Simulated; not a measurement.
**Harmonic thermodynamics of InAs in the zinc blende structure**

Per mole of formula units at the relaxed static volume; finite displacements on a 6×6×6 mesh, LDA density-functional theory (plane waves, PAW), k mesh 12×12×12, fermi-dirac smearing of 0.03 eV; sums on an interpolated 12×12×12 mesh. At this level the gap is small or closed, and a narrow smearing was used. Neither the dipole term, which splits the LO and TO modes near Γ, nor dynamical quadrupoles are included in the interpolation of the phonons between the solved wave vectors. Zero-point energy 5.25 kJ/mol.

```csv
T (K),F_vib (kJ/mol),S (J/mol/K),C_V (J/mol/K)
100,3.92,30.9,34.1
150,1.98,46.3,41.3
200,-0.66,58.7,44.7
250,?,?,?
300,-7.52,77.5,47.4
400,-15.99,91.3,48.5
600,-36.35,111.1,49.2
800,-60.06,125.3,49.5
1000,-86.27,136.4,49.6
```

Q: Complete the blanks.

A: 
- 250, F_vib (kJ/mol): -3.86
- 250, S (J/mol/K): 68.9
- 250, C_V (J/mol/K): 46.4

The crystal is held in this phase throughout; melting and phase transitions are not modelled.

The PAW data sets were generated under PBE and serve the other functionals too.

The program is a first-principles code.
